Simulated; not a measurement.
Consider the energy of configuration A over configuration B. The value is E(A) − E(B).

Cell A: a sheet of composition Hf2C built on HfC (rock salt, Fm-3m) (111), with 2 atoms on that crystal's sites, 3 atoms, hexagonal cell of 3.29 Å (9.4 Å²), symmetry P-6m2, 2.8 Å thick under 16 Å of vacuum, in-plane vectors held at the crystal's; planes from bottom to top: Hf | C | Hf; spin state with PBE: run without spin, k-point mesh 10×10×1.
```
CELL_PARAMETERS angstrom
      3.28905     0.00000     0.00000
     -1.64453     2.84840     0.00000
      0.00000     0.00000    18.68550
ATOMIC_POSITIONS crystal
  Hf 0.33333 0.66667 0.57417
  C  0.00000 0.00000 0.50000
  Hf 0.33333 0.66667 0.42583
```

Cell B: a sheet of composition Hf2C laid out as a (111) plane of HfC (rock salt, Fm-3m), 3 atoms, hexagonal cell of 3.29 Å (9.4 Å²), symmetry P-3m1, 2.5 Å thick under 16 Å of vacuum, in-plane vectors held at the crystal's; planes from bottom to top: Hf | C | Hf; all atoms within 0.5 Å of the crystal's sites, so no reconstruction; a model cell; spin state with PBE: run without spin, k-point mesh 10×10×1.
```yaml
crystal:
  lattice:
    - [3.28905, 0.00000, 0.00000]
    - [-1.64453, 2.84840, 0.00000]
    - [0.00000, 0.00000, 18.68550]
  atoms:
    - { symbol: Hf, position: [0.33333, 0.66667, 0.56700] }
    - { symbol: C, position: [0.00000, 0.00000, 0.50000] }
    - { symbol: Hf, position: [0.66667, 0.33333, 0.43300] }
```

Computed with an electronic-structure code (plane waves, PAW), the program's default PAW set, cutoff 420 eV, 500 eV for r2SCAN. The structures are at rest with PBE, within the held lattices; other levels are single points on them. Neutral cells; Fermi-Dirac smearing of at most 0.05 eV in the solids, energies taken to zero width. The lattices are those relaxed with PBE or held as stated, so at other levels the solids can be strained, which adds to the spread. A dispersion term (D3(BJ), or D4 for r2SCAN) was computed beside these levels and is taken off wherever the name lacks it. No zero-point or thermal terms. Spin-orbit coupling is left out. Cell A has symmetry P-6m2 and got no random move, so less symmetric positions, which may lie lower, weren't tried. Cell B has symmetry P-3m1 and got no random move, so less symmetric positions, which may lie lower, weren't tried.

Task: Estimate the value that r2SCAN returns for this input.

Result: 1.68 eV for A less B, so B lies lower.

Task: What do the other levels give, and how wide is the spread?

Result: 
```json
[
 {"Method": "PBE", "value (eV)": "1.62", "less r2SCAN": "-0.06"}
]
```

The levels span 0.06 eV, from PBE (1.62) to r2SCAN (1.68).

The program is a first-principles code.
